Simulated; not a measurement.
Input and output of a self-consistent single point for RbRuF6 (R3m, 8 atoms in the cell) (unnamed code).

Method: PBEsol, default PAW files made with PBE (plane waves; the unnamed code).

The change in words: lattice scaled by 0.98; kpoints.mp_grid.grid: 5 5 5 → 4 4 4. Reference geometry:
```xyz
8
Lattice="3.8229 2.2071 2.5045 -3.8229 2.2071 2.5045 0.0000 -4.4143 2.5045" Properties=species:S:1:pos:R:3 pbc="T T T"
Rb     0.0000     0.0000     3.8067
Ru     0.0000     0.0000     0.0000
F      0.0000    -2.9085     3.6031
F      0.0000     2.9085     3.9104
F      2.5188     1.4542     3.6031
F     -2.5188    -1.4542     3.9104
F     -2.5188     1.4542     3.6031
F      2.5188    -1.4542     3.9104
```
Moments meant for the start (each program seeds them in its own way; μB, in the order of the atoms Rb Ru F F F F F F): 0.0 2.0 0.0 0.0 0.0 0.0 0.0 0.0.

Reference input (self-consistent single point, DFT, PBEsol, plane waves, default PAW files made with PBE): basis.ecutwfc = 420 eV; kpoints.mp_grid.grid = 5 5 5; hamiltonian.xc = pbesol; hamiltonian.pseudopotentials = {kind: paw} (the program's default PAW files); magnetization.spin_polarized = true; scf.occupations.method = fermi_dirac; scf.occupations.width = 0.05 eV. This run's input differs from it in these lines:

Unnamed-code input:
```diff
@@ -3,14 +3,14 @@
   lattice:
-    - [3.822875, 2.207138, 2.504492]
-    - [-3.822875, 2.207138, 2.504492]
-    - [0.000000, -4.414276, 2.504492]
+    - [3.746417, 2.162995, 2.454402]
+    - [-3.746417, 2.162995, 2.454402]
+    - [0.000000, -4.325990, 2.454402]
   atoms:
-    - { symbol: Rb, position_ang: [-0.000000, 0.000000, 3.806740] }
+    - { symbol: Rb, position_ang: [0.000000, 0.000000, 3.730605] }
     - { symbol: Ru, position_ang: [0.000000, 0.000000, 0.000000], spin: 2.0 }
-    - { symbol: F, position_ang: [0.000000, -2.908456, 3.603087] }
-    - { symbol: F, position_ang: [-0.000000, 2.908456, 3.910389] }
-    - { symbol: F, position_ang: [2.518797, 1.454228, 3.603087] }
-    - { symbol: F, position_ang: [-2.518797, -1.454228, 3.910389] }
-    - { symbol: F, position_ang: [-2.518797, 1.454228, 3.603087] }
-    - { symbol: F, position_ang: [2.518797, -1.454228, 3.910389] }
+    - { symbol: F, position_ang: [-0.000000, -2.850287, 3.531025] }
+    - { symbol: F, position_ang: [-0.000000, 2.850287, 3.832181] }
+    - { symbol: F, position_ang: [2.468421, 1.425143, 3.531025] }
+    - { symbol: F, position_ang: [-2.468421, -1.425143, 3.832181] }
+    - { symbol: F, position_ang: [-2.468421, 1.425143, 3.531025] }
+    - { symbol: F, position_ang: [2.468421, -1.425143, 3.832181] }
 basis:
@@ -18,3 +18,3 @@
 kpoints:
-  mp_grid: { grid: [5, 5, 5] }
+  mp_grid: { grid: [4, 4, 4] }
 hamiltonian:
```

Output, abridged:

```
SCF iter   1: F=—  HF=-13839.067196 eV  |F-HF|=—  |Δ(HF+E_count)|=         —  Δρ=4.87e-2 (↑4.87e-2 ↓4.82e-2)  dr2=7.03e0  dr2_m=7.09e-1  M=2.996 μB ∫|m|=3.024 μB  β_m=0.30  ethr=3.10e-3  ⟨swp⟩=6.6  Hψ=4597  notcnv=0
Mixer restart at iter 1: flushing history
all-band conjugate gradients solve this SCF's bands
preconditioner: auto → Resta (q_TF=auto, 2.478 Å⁻¹)
   [... lines left out ...]
SCF iter  11: F=—  HF=-13836.301799 eV  |F-HF|=—  |Δ(HF+E_count)|=   5.86e-8  Δρ=1.97e-6 (↑1.97e-6 ↓1.84e-6)  dr2=1.38e-8  dr2_m=2.97e-10  M=3.000 μB ∫|m|=3.067 μB  β_m=0.87  ethr=4.82e-10  ⟨swp⟩=2.6  Hψ=2008  notcnv=0  defer=73
SCF iter  12: F=-13836.301799 eV  HF=-13836.301799 eV  |F-HF|=4.19e-9  |Δ(HF+E_count)|=   1.79e-8  Δρ=1.51e-6 (↑8.35e-7 ↓1.51e-6)  dr2=7.68e-9  dr2_m=3.22e-10  M=3.000 μB ∫|m|=3.067 μB  ethr=2.06e-11  ⟨swp⟩=10.2  Hψ=4641  notcnv=0
SCF 1 converged in 12 iterations: F = -13836.301799 eV  dr2 = 7.68e-9
Magnetization: 3.0000 μB (35.0000 up, 32.0000 down)
Absolute magnetization: 3.0718 μB (∫|ρ↑−ρ↓|, with the PAW one-centre terms)
Spin contamination: 0.0049 ħ² per cell (⟨S²⟩ above its minimum at these occupations)
Per-site moments (μB) at R_I (Å): [(0.0031756465472211025, 1.1764896930800417), (1.475351839310696, 0.7535118917656095), (0.13313034839292934, 0.7535118917656096), (0.1316678540869829, 0.7535118917656095), (0.13313034839292934, 0.7535118917656096), [...]
Free energy (F): -13836.301799 eV
Internal energy: -13836.301793 eV  (E = F + TS)
E sigma→0 (E₀):  -13836.301796 eV
Entropy (-TS):   -0.000006 eV (-0.001 meV/atom)
Fermi energy:    4.066962 eV
--- Forces (eV/Å), atoms counted from 1 ---
  atom   1  Rb    -0.00000000     0.00000000    -0.10304673
   [... lines left out ...]
  atom   8  F     -0.86246138     0.49794231    -0.71855607
--- Stress (GPa, compression-positive) ---
        7.860112       0.000000       0.000000
       -0.000000       7.860112       0.000000
        0.000000       0.000000       7.989336
  P = ⅓ Tr σ = 7.9032 GPa (79.032 kbar)
  The stress holds the Pulay correction. Without it, at fixed plane waves, as pw.x and ABINIT print it: P = 7.2457 GPa
```

The run converged in 12 iterations. Against the reference run the free energy rises by 25.4 meV/atom, the pressure goes from 1.19 to 7.90 GPa, the largest force goes from 0.135 to 1.228 eV/Å and the size of the net moment stays at 0.37 μB/atom.

The starting cell comes from a database of computed structures (which also holds hypothetical and non-ambient phases and stackings), without a prior relaxation at this level. Its lattice was rescaled by up to half a per cent. One atom was moved a little off its site on purpose. For this run, on top of that: lattice scaled by 0.98. With one magnetic atom in the cell only a parallel order is possible. With a pressure of about 8 GPa the cell is away from its equilibrium volume at this level. Forces in this geometry exceed 1 eV/Å. The unnamed code's pressure includes its estimate of the finite-basis (Pulay) stress. Without the estimate this run gives 7.25 GPa.
